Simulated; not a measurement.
Starting structure for a constructed model of the (111) surface of fcc Al, a layer of Zn in place of the third plane (bottom of the slab: a bare face, its two planes held).

```xyz
6
Lattice="2.8581 0.0000 0.0000 -1.4290 2.4752 0.0000 0.0000 0.0000 28.0000" Properties=species:S:1:pos:R:3 pbc="T T T"
Al     0.0000     1.6501     8.1599
Al     1.4290     0.8251    10.4936
Al     0.0000     0.0000    12.8272
Zn     0.0000     1.6501    15.1668
Al     1.4290     0.8251    17.5064
Al     0.0000     0.0000    19.8401
```

The numbers are results of PBE (plane waves to 420 eV, PAW), not measurements.

Slab: 6 atoms, 11.7 Å thick at the start with caps and adatoms (thin: gaps and levels are the slab's own); k 15x15x1, smearing 0.1 eV, dipole-corrected; 2 atoms held, the rest relaxed; start symmetry kept, larger cells not searched; no spin, no spin-orbit, no U. Held atoms (counted from 1): 1, 2.

Q: Which atoms move most when this structure relaxes, how far, and what energy is gained?

A: the energy falls by 0.014 eV. In PBE it is, or lies within 0.01 eV a 1x1 cell of, the lowest of the 2 structures of its composition computed so far; subsurface sites and larger cells were not tried. Moves over a fifth of the largest (Å, atoms counted from 1):

| atom | Δx | Δy | Δz |
|---|---|---|---|
| Al5 | 0.00 | 0.00 | -0.15 |
| Al6 | 0.00 | 0.00 | -0.14 |
| Zn4 | 0.00 | 0.00 | -0.05 |

Path of the relaxation:

```
step  E − E_final (eV)  largest force component (eV/Å)
----  ----------------  ------------------------------
1                0.014                           0.212
2                0.001                           0.039
3                0.000                           0.015
```
